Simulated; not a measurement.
For BaZn (Pm-3m), PBEsol, DFPT electron-phonon coupling, linearised Boltzmann equation gives a transport coupling λ_tr = 0.514 and a Drude plasma energy ħω_p = 5.03 eV.

**Question.** Estimate the resistivity at 300 K from the high-temperature formula ρ = 2π λ_tr k_B T / (ħ ε₀ ω_p²), and say how the full Boltzmann solution compares.

**Answer.** The scattering rate is 1/τ = 2π λ_tr k_B T/ħ = 1.27e14 s⁻¹ and ω_p = 7.64e15 s⁻¹, so ρ ≈ 24.5 μΩ·cm. The Boltzmann solution gives 24.0 μΩ·cm, 0.98 times the estimate.

A metal at this level (no band gap). Only scattering by harmonic phonons is included (no impurities, grain boundaries, electron-electron scattering or thermal expansion). Spin-orbit coupling is left out. The self-energy correction of the phonons between q points moved λ by 7 %. The squared frequency of the phonon mode least converged on the k mesh is uncertain by 25 %. Halving the electron mesh (20x20x20) moves the resistivity by up to 1 % at 300 K, the coupling by up to 3 %. Smearing 0.20 eV; phonons on a 4x4x4 q mesh, which this run doesn't test.

Computed structure, not matched to a measured one here, so possibly hypothetical: BaZn (Pm-3m).
